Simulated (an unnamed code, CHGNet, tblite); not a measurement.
**Cubic perovskite KZnF3, elastic constant C12**

Reference value: 52.7 ± 0.5 GPa (measured, temperature not stated, not corrected to a static lattice; as tabulated in Vaitheeswaran et al. (2016), arXiv:1609.00541).

Q: What do GFN1-xTB, GFN2-xTB, CHGNet 0.3.0, CHGNet-r²SCAN, LDA, PBE, PBEsol, r²SCAN give, and how far is each from the reference?

A: 
```
level (code)       value (GPa)  cell (Å³/atom)  difference (%)
-----------------  -----------  --------------  --------------
GFN1-xTB (tblite)         29.5            9.53             -44
GFN2-xTB (tblite)         13.2           16.73             -75
CHGNet 0.3.0              46.4           14.12           -12.0
CHGNet-r²SCAN             48.9           13.27            -7.2
LDA (unnamed code)              61.5           12.54           +16.7
PBE (unnamed code)              47.1           14.06           -10.6
PBEsol (unnamed code)           52.0           13.31            -1.3
r²SCAN (unnamed code)           54.8           13.25            +4.0
```

The reference's temperature isn't stated, so close values are not ranked against it. Off by more than 25 %, or 35 % on the side where a correction would as a rule narrow the miss (bounds picked here): GFN2-xTB (-75 %), GFN1-xTB (-44 %).

The reference isn't brought to a static lattice, while the calculations are for one, so the differences are not the levels' errors alone.  GFN1-xTB, GFN2-xTB: the relaxed volume lies over a fifth from the starting cell. GFN1-xTB, GFN2-xTB: the method was fitted mainly to molecules. GFN1-xTB, GFN2-xTB: the run uses a supercell at the zone centre in place of a k mesh. Each level is taken at its own relaxed cell. Cutoffs differ between the levels. The unnamed code's density-functional and Hartree–Fock values are scalar-relativistic unless marked +SOC, with PAW data made under PBE.

Machine-learned potentials (CHGNet 0.3.0, CHGNet-r²SCAN) are trained on DFT data: a solid inside that data is no test of them.

Differences are worked out from the printed values.

The unnamed code is a quantum-chemistry and plane-wave program.
